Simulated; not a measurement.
The reference is KTaO3 in the cubic perovskite structure (space group Pm-3m, No. 221).

```yaml
crystal:
  lattice:
    - [4.02436, 0.00000, 0.00000]
    - [0.00000, 4.02436, 0.00000]
    - [0.00000, 0.00000, 4.02436]
  atoms:
    - { symbol: K, position: [0.00000, 0.00000, 0.00000] }
    - { symbol: Ta, position: [0.50000, 0.50000, 0.50000] }
    - { symbol: O, position: [0.50000, 0.00000, 0.50000] }
    - { symbol: O, position: [0.00000, 0.50000, 0.50000] }
    - { symbol: O, position: [0.50000, 0.50000, 0.00000] }
```

Cartesian axes are those of the cell as printed.

Method: PBE, PAW, cutoff 420 eV, no SOC.

Before the change:

```
Quantity               Value
-------------------  -------
Band gap             2.16 eV
Smallest direct gap  2.78 eV
```

The change: tensor shear ε_xy = +0.67 % (engineering shear γ = 0.0134), atoms relaxed at fixed cell.

Task: How does this affect the stress?

Result: The stress (xx, yy, zz, yz, xz, xy; compression positive) amounts to (0.01, 0.01, 0.01, 0.00, 0.00, -1.32) GPa.

Task: Estimate the effect on the band gap.

Result: The band gap shrinks by 0.02 eV to 2.14 eV.

Task: What does the calculation give for the smallest direct gap after the change?

Result: The smallest direct gap decreases by 0.05 eV, from 2.78 eV to 2.73 eV.

Task: Estimate the effect on the energy relative to the base.

Result: The energy increases by 0.8 meV/atom.

With Ta present, leaving out spin-orbit coupling can change the band edges. The cells carry an imposed strain or load. Whether these cells are dynamically stable was not tested.
